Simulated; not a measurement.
```yaml
crystal:
  lattice:
    - [3.32992, 0.00000, 0.00000]
    - [0.00000, 3.32992, 0.00000]
    - [0.00000, 0.00000, 28.60257]
  atoms:
    - { symbol: Cd, position: [0.00000, 0.00000, 0.99946] }
    - { symbol: O, position: [0.50000, 0.50000, 0.99781] }
    - { symbol: Cd, position: [0.50000, 0.50000, 0.08422] }
    - { symbol: O, position: [0.00000, 0.00000, 0.08246] }
    - { symbol: Cd, position: [0.00000, 0.00000, 0.16864] }
    - { symbol: O, position: [0.50000, 0.50000, 0.16820] }
    - { symbol: Cd, position: [0.50000, 0.50000, 0.25322] }
    - { symbol: O, position: [0.00000, 0.00000, 0.25366] }
    - { symbol: Cd, position: [0.00000, 0.00000, 0.33764] }
    - { symbol: O, position: [0.50000, 0.50000, 0.33941] }
    - { symbol: Cd, position: [0.50000, 0.50000, 0.42240] }
    - { symbol: O, position: [0.00000, 0.00000, 0.42406] }
    - { symbol: Zr, position: [0.00000, 0.00000, 0.50429] }
    - { symbol: C, position: [0.50000, 0.50000, 0.50671] }
    - { symbol: Zr, position: [0.50000, 0.50000, 0.58745] }
    - { symbol: C, position: [0.00000, 0.00000, 0.58694] }
    - { symbol: Zr, position: [0.00000, 0.00000, 0.66968] }
    - { symbol: C, position: [0.50000, 0.50000, 0.66975] }
    - { symbol: Zr, position: [0.50000, 0.50000, 0.75218] }
    - { symbol: C, position: [0.00000, 0.00000, 0.75212] }
    - { symbol: Zr, position: [0.00000, 0.00000, 0.83441] }
    - { symbol: C, position: [0.50000, 0.50000, 0.83492] }
    - { symbol: Zr, position: [0.50000, 0.50000, 0.91758] }
    - { symbol: C, position: [0.00000, 0.00000, 0.91515] }
```

All values below come from PBE (plane waves to 420 eV, PAW). Scalar-relativistic, without spin–orbit coupling. The layered cell was relaxed with a k-point mesh of 11×11×2 and a Fermi–Dirac width of 0.05 eV, the strained bulk oxide with 9×9×7 and 0.01 eV.

Task: This cell holds two materials in layers. Name them, and say how far the bulk oxide is strained from its free lattice, in plane and along the normal, when it is held on this in-plane lattice and relaxed along the normal.

Result: A (001) superlattice of 6 layers of CdO and 6 of ZrC (both in the rock salt type), in-plane lattice that of ZrC; the cell holds Cd6O6Zr6C6.
* **strain of bulk CdO held on this lattice, in plane and along the normal**: -1.23 %, then +1.40 %
